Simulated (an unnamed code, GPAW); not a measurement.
An unnamed-code input for a self-consistent single point of ZrZn (P1, 2 atoms in the cell) (DFT, PBEsol, plane waves, PAW files made with PBE):

Unnamed-code input:
```yaml
crystal:
  lattice:
    - [3.260490, 0.000000, 0.000000]
    - [0.000000, 3.260490, 0.000000]
    - [0.000000, 0.000000, 3.260490]
  atoms:
    - { symbol: Zr, position: [0.488280, 0.488964, 0.509284] }
    - { symbol: Zn, position: [0.011720, 0.011036, -0.009284] }
kpoints:
  mp_grid:
    grid: [7, 7, 7]
hamiltonian:
  xc: pbesol
  pseudopotentials:
    paw: { folder: ./paw }
    kind: paw
scf:
  occupations:
    method: fermi_dirac
    width: 0.0073 Ry
output:
  forces: true
  eigenvalues: true
  stress: true
```

### Question
Give the GPAW input for the same structure, mesh, smearing and functional.

### Answer
This is the input that was run; spellings and numerical settings could be chosen otherwise.

```python
from ase import Atoms
from ase.units import GPa
from gpaw import GPAW

atoms = Atoms(['Zr', 'Zn'],
              cell=[[3.260490, 0.000000, 0.000000],
                    [0.000000, 3.260490, 0.000000],
                    [0.000000, 0.000000, 3.260490]],
              scaled_positions=[[0.488280, 0.488964, 0.509284],
                                [0.011720, 0.011036, -0.009284]],
              pbc=True)

calc = GPAW(mode={'name': 'pw', 'ecut': 850},
            xc='PBEsol',
            kpts=(7, 7, 7),
            occupations={'name': 'fermi-dirac', 'width': 0.1},
            nbands=-8,
            convergence={'forces': 0.001},
            symmetry={'symmorphic': False, 'tolerance': 0.0005},
            maxiter=150)

atoms.calc = calc

energy = atoms.get_potential_energy()
print('Energy (eV):', round(energy, 6))
forces = atoms.get_forces()
print('Forces (eV/Ang):')
print(forces.round(5))
stress = atoms.get_stress()
print('Stress (GPa, Voigt):', (stress / GPa).round(4))
```

Basis settings and potentials, where a program has them, do not carry over. This input uses DFT PBEsol, plane waves, GPAW PAW datasets PBEsol (made by gpaw-setup). The width in Ry is rounded to four decimals.

The starting cell comes from a database of computed structures (which also holds hypothetical and non-ambient phases and stackings), without a prior relaxation at this level. Its lattice was rescaled by a random factor within 2.5 % of one. For this run, on top of that: atoms moved at random.
